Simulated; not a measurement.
Zn on the Nb site in ferroelectric LiNbO3 (start: the Nb site; 120-site cell, 2×2×2 Γ-centred sampling). The numbers are results of PBE, PAW (plane waves to 420 eV), not measurements. Total energies of the localised charge states, counted from that of charge 0, and their image corrections (point charge with alignment); the host's valence-band maximum lies at 6.930 eV on the cells' energy zero and its gap is 3.53 eV.

```tsv
charge	moment (μB)	E − E(first) (eV)	correction (eV)
0	3.0	0.000	0.000
−1	2.0	6.966	0.178
−2	1.0	14.164	0.380
−3	not spin-polarised	21.349	0.608
```

Problem. Derive the transition levels above the valence-band maximum and say which of them are thermodynamic.

Solution. A level is the Fermi energy at which two charges have equal formation energy: ε(q/q′) = [E(q′) + corr(q′) − E(q) − corr(q)] / (q − q′) − E_VBM.
ε(0/−1) = [(6.966 + 0.178) − (0.000 + 0.000)] / 1 − 6.930 = 0.21 eV
ε(−1/−2) = [(14.164 + 0.380) − (6.966 + 0.178)] / 1 − 6.930 = 0.47 eV
ε(−2/−3) = [(21.349 + 0.608) − (14.164 + 0.380)] / 1 − 6.930 = 0.48 eV
Thermodynamic levels at least 0.1 eV inside the gap: (0/−1) at 0.21 eV; (−1/−2) at 0.47 eV; (−2/−3) at 0.48 eV. They hold to tenths of an eV in this cell. Charges from +1 to −3 were run; one beyond them could lie lower near a band edge. Adjacent levels lie within 0.1 eV of each other, so whether the charge between them is stable isn't decided. Charge +1 has its level within 0.1 eV of a band edge or past it. Flagged in the runs: a host whose relaxation on this sampling wasn't shown to rest, a strain field that reaches the edge of the cell.
